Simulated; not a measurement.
# MoSe2: isotropic strain −2.71 %

Start from MoSe2 in the 2H-MoS2 type structure (space group P6_3/mmc, No. 194; a = 3.277 Å, c = 12.731 Å; layered, stacked along the Cartesian z axis).

Now apply this change: the cell is scaled by 0.9729 in all directions; the atoms relax in the strained cell.

Calculations: PBE-D3(BJ), PAW, 420 eV (no spin-orbit coupling), earlier PAW set. Settings: 12×12×3 k-points, 0.05 eV Fermi–Dirac smearing.

| quantity | base | changed | shift |
|---|---|---|---|
| volume per atom | 19.73 Å³ | 18.17 Å³ | -1.56 Å³ |
| shortest interatomic distance | 2.526 Å | 2.503 Å | -0.023 Å |
| energy relative to the base (free energy F) | 0 meV/atom | +29 meV/atom | +29 meV/atom |
| pressure (mean of the normal stresses, compression positive) | -0.01 GPa | 6.39 GPa | +6.40 GPa |
| band gap | 0.74 eV | 0.57 eV | -0.17 eV |
| gap character | indirect, Γ → K–Γ (47 % along) | indirect, Γ → K–Γ (47 % along) | – |
| smallest direct gap | 1.46 eV | 1.40 eV | -0.06 eV |
| mean gap deformation potential ΔEg/Δln V | – | +2.0 eV | – |
| electron mass (principal values) | 0.47, 0.47, 0.67 mₑ (off the special points) | 0.36, 0.39, 0.53 mₑ (off the special points) | – |
| hole mass (principal values) | 0.75, 0.75, 1.6 mₑ (at Γ) | 0.73, 0.73, 1.9 mₑ (at Γ) | – |
| valence-band top at Γ (three highest levels, from the VBM) | 0.00, -0.68, -1.19 eV | 0.00, -0.52, -1.27 eV | – |
| largest internal atomic displacement | – | 0.068 Å | – |

Masses are band curvatures over ±0.01 Å⁻¹ around the edge. Whether these cells are dynamically stable was not tested.
